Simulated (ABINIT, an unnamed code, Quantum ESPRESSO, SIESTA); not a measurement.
## KAlO₃ (Pm-3m, 5 atoms in the cell) computed with different codes at matched settings

Self-consistent single point.

```
KAlO3
1.0
    3.88673     0.00000     0.00000
    0.00000     3.88673     0.00000
    0.00000     0.00000     3.88673
K Al O
1 1 3
Cartesian
  0.00000   0.00000   0.00000
  1.94337   1.94337   1.94337
  1.94337   1.94337   0.00000
  0.00000   1.94337   1.94337
  1.94337   0.00000   1.94337
```

Shared settings, as the unnamed code writes them: kpoints.mp_grid.grid = 5 5 5; scf.occupations.method = fermi_dirac; scf.occupations.width = 0.1 eV. Potentials and cutoffs stand in the table.

```csv
code,model,pressure (GPa),cutoff
Quantum ESPRESSO,"PBEsol, GBRV 1.5 ultrasoft (PBESOL) pseudopotentials",-7.47,40 Ry
unnamed code,"PBEsol, PAW files made with PBE",-7.50,default
ABINIT,"PBEsol, PAW (JTH v2.0 PBE PAW, files made for PBE)",-6.80,48 Ry
SIESTA,"GGA PBEsol, numerical atomic orbitals TZP, PseudoDojo PBEsol standard norm-conserving potentials (rewritten from UPF to PSML)",-6.11,grid 350 Ry
```

No clean gap comes from Quantum ESPRESSO, the unnamed code, ABINIT and SIESTA: levels at the Fermi energy touch, overlap or are partly filled at this smearing.

The spread over the programs that give each value: pressure within 1.39 GPa.

SIESTA uses small atom-centred bases, whose incompleteness enters pressures, forces and empty levels differently from a plane-wave cutoff. The unnamed code's pressure is given at a fixed set of plane waves, as the other plane-wave codes print theirs; with its correction for the finite basis it is -7.11 GPa (the shift of 0.39 GPa shows how far the cutoff is from converged). In the pressure, SIESTA (by 1.36) lies more than 1 GPa from the median of the plane-wave programs.

On the base mesh (9 9 9) the same programs gave: the unnamed code pressure -7.59 GPa; Quantum ESPRESSO pressure -7.56 GPa; ABINIT pressure -6.88 GPa; SIESTA pressure -6.22 GPa.

The starting cell comes from a database of computed structures (which also holds hypothetical and non-ambient phases and stackings), without a prior relaxation at this level. Its lattice was rescaled by a random factor within 2.5 % of one.

Left out of this page: GPAW and FLEUR (not drawn, or without a comparable value); CP2K (on another mesh).

Keys are those of the unnamed code.
